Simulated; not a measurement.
Functionals compared on one O on a slab of composition ScC (8 atoms a cell, 7.0 Å from the lowest to the highest atom), built from the crystal ScC of space group 225, at the in-plane lattice given, started with O 1.9 Å from Sc, in the program (plane waves, PAW). The structure was relaxed with PBE; the other rows are single points on it, each with its references at the same level. Cutoff 420 eV (500 eV for r2SCAN).

End structure:

```xyz
9
Lattice="3.3133 0.0000 0.0000 -3.3133 3.3133 0.0000 0.0000 0.0000 26.0000" Properties=species:S:1:pos:R:3 pbc="T T T"
C      0.0000     0.0000     8.0000
C     -1.6567     1.6567    10.3429
C      0.0046    -0.0017    12.7276
C     -1.7451     1.6559    14.9883
Sc     0.0000     0.0000    10.3429
Sc    -1.6567     1.6567     8.0000
Sc    -0.0584    -0.0006    14.9384
Sc    -1.6798     1.6557    12.6466
O      0.7770     1.6565    16.0578
```

Set-up: 9 atoms; mesh 12x9x1; 0.1 eV smearing; dipole correction on; 4 atoms held, the rest relaxed; no symmetry held; no spin, no spin-orbit, no U, no dispersion correction. At the end it is bonded to C + Sc. In PBE it is, or lies within 0.03 eV of, the lowest of the starts that converged. These notes are the PBE run's. Adsorption energies are against ½ O2(g). A negative adsorption energy means that the adsorbate is more stable on the surface than in its reference.

```
functional  adsorption energy (eV)  work function of the top face (eV)  change of the work function (eV)          rough cost of the single point
----------  ----------------------  ----------------------------------  --------------------------------  --------------------------------------
PBE                          -3.69                                4.52                              0.39                                       –
RPBE                         -3.39                                4.37                              0.40  about 50 core-seconds (a rough figure)
r2SCAN                       -3.85                                4.61                              0.38           very roughly 100 core-seconds
```

The program is a first-principles code.
